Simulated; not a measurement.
# By hand: formation energy of Ag_i in Sn (white tin, I4₁/amd)

Consider the formation energy of Ag_i in Sn (white tin, I4₁/amd). Reaction: 64 Sn (white tin) + Ag (fcc) → cell A.

A: a supercell of 64 sites of Sn (white tin, I4₁/amd) with Ag off the lattice sites (7 Sn at 2.77–3.18 Å); spin state with PBE: run without spin.

The program with PAW potentials; structures come from PBE relaxations, nuclei static, no net charge. The program runs with its PAW set soft_1. Other levels take these structures. The lattices are those relaxed with PBE, so at other levels the solids can be strained, which adds to the spread. Larger cells are relaxed from a start prepared with the learned potential CHGNet, on a coarser mesh till forces fall under 0.03 eV/Å, which some starts already meet. A dispersion term (D3(BJ), or D4 for r2SCAN) was computed beside these levels and is taken off wherever the name lacks it. Space groups of crystals are read within 0.01 Å. The runs are scalar-relativistic, without spin-orbit coupling. Mesh and cell size may move defect energies by 0.1 eV or more.

Total energies of the cells in eV, at zero smearing width. They compare only within one column; the weights balance every element.

| cell | atoms | weight | PBE | PBE+D3(BJ) |
|---|---|---|---|---|
| A: Sn:Ag_i | 65 | +1 | -393141.53944 | -393166.07173 |
| Sn (white tin) | 64 | −1 | -385551.53586 | -385575.34259 |
| Ag (fcc) | 1 | −1 | -7590.61499 | -7591.17690 |

PBE: (-393141.53944) − (-385551.53586) − (-7590.61499) = 0.611 eV.

PBE+D3(BJ): (-393166.07173) − (-385575.34259) − (-7591.17690) = 0.448 eV.

What follows from the PBE value: With the reservoirs of the reaction as written, and without entropy terms or charged states, the share of sites that hold the defect in equilibrium is exp(−0.61 eV/k_BT) = 8.4×10^-4 at 1000 K. This is a formal figure only: tin is liquid at that temperature, and in the solid, at lower temperatures, the share is smaller.
